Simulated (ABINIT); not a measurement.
ABINIT run on FeS₂ (Pnnm, 6 atoms in the cell): self-consistent single point.

Computed with PBE+U, PAW (JTH v2.0 PBE PAW) (plane waves; ABINIT).

```yaml
crystal:
  lattice:
    - [4.50572, 0.00000, 0.00000]
    - [0.00000, 5.49421, 0.00000]
    - [0.00000, 0.00000, 3.43884]
  atoms:
    - { symbol: Fe, position: [0.50000, 0.50000, 0.50000] }
    - { symbol: Fe, position: [0.00000, 0.00000, 0.00000] }
    - { symbol: S, position: [0.29959, 0.87818, 0.50000] }
    - { symbol: S, position: [0.70041, 0.12182, 0.50000] }
    - { symbol: S, position: [0.79959, 0.62182, 0.00000] }
    - { symbol: S, position: [0.20041, 0.37818, 0.00000] }
```

Reference input (self-consistent single point, DFT, PBE, plane waves, PAW (JTH v2.0 PBE PAW)): pseudos = [Fe.GGA_PBE-JTH.xml, S.GGA_PBE-JTH.xml]; ecut = 60 Ry; pawecutdg = 120 Ry; ixc = 11; occopt = 1; ngkpt = 4 3 5; nshiftk = 1; shiftk = 0 0 0; potentials = JTH v2.0 PBE PAW; nband = 32; kptopt = 1; nstep = 50. This run's input differs from it in these lines:

```diff
@@ -22,2 +22,6 @@
 ixc 11
+usepawu 1
+lpawu 2 -1
+upawu 1 0 eV
+jpawu 0 0 eV
 occopt 1
```

Output, abridged:

```
--- !BeginCycle
solver: {iscf: 17, nstep: 50, nline: 4, wfoptalg: 10, }
tolerances: {tolvrs: 1.00E-10, }
...

     iter   Etot(hartree)      deltaE(h)  residm     nres2
 ETOT  1  -282.52174999324    -2.825E+02 1.778E+01 2.157E+01
 ETOT  2  -291.27225068396    -8.751E+00 1.321E-01 8.436E+02
 ETOT  3  -290.49899637975     7.733E-01 6.846E-02 2.780E+02
 ETOT  4  -290.34149744403     1.575E-01 2.199E-02 1.293E+02
 ETOT  5  -290.25648835610     8.501E-02 1.909E-02 4.558E+01
   [... 9 lines left out ...]
 ETOT 15  -290.21003979622     1.137E-09 3.879E-04 2.891E-08
 ETOT 16  -290.21003979637    -1.555E-10 1.797E-04 3.123E-09
 ETOT 17  -290.21003979649    -1.178E-10 4.364E-04 1.949E-10
 ETOT 18  -290.21003979659    -9.862E-11 1.974E-04 5.025E-11
 At SCF step   18       nres2   =  5.02E-11 < tolvrs=  1.00E-10 =>converged.

 Cartesian components of stress tensor (hartree/bohr^3)
  sigma(1 1)=  2.02031624E-04  sigma(3 2)=  0.00000000E+00
  sigma(2 2)=  2.18702476E-04  sigma(3 1)=  0.00000000E+00
  sigma(3 3)=  2.16731184E-04  sigma(2 1)=  0.00000000E+00

 ----iterations are completed or convergence reached----

 reduced coordinates (array xred) for    6 atoms
       0.500000000000      0.500000000000      0.500000000000
       0.000000000000      0.000000000000      0.000000000000
       0.299590000000      0.878180000000      0.500000000000
       0.700410000000      0.121820000000      0.500000000000
       0.799590000000      0.621820000000      0.000000000000
       0.200410000000      0.378180000000      0.000000000000
 cartesian forces (eV/Angstrom) at end:
   [... lines left out ...]
 Fermi (or HOMO) energy (eV) =   8.63159   Average Vxc (eV)= -11.57719
   [... lines left out ...]
local_psp           : -2.04497891940407E+02
total_energy        : -2.90210041130380E+02
total_energy_eV     : -7.89701682922517E+03
...

-Cartesian components of stress tensor (GPa)         [Pressure= -6.2516E+00 GPa]
- sigma(1 1)=  5.94397461E+00  sigma(3 2)=  0.00000000E+00
- sigma(2 2)=  6.43444792E+00  sigma(3 1)=  0.00000000E+00
- sigma(3 3)=  6.37645049E+00  sigma(2 1)=  0.00000000E+00

 Calculation completed.
```

The run converged in 18 iterations. 

The starting cell comes from a database of computed structures (which also holds hypothetical and non-ambient phases and stackings), without a prior relaxation at this level. Its lattice was rescaled by a random factor within 2.5 % of one. Spin polarisation is off. The U value is a test value, and with U on an open shell several self-consistent states can exist. With a pressure of about -6 GPa the cell is away from its equilibrium volume at this level.

These are the values that this program gave, and no reference: the one-centre exchange-correlation terms come from a truncated expansion.

Cost on one core of a shared machine: roughly 6 min.
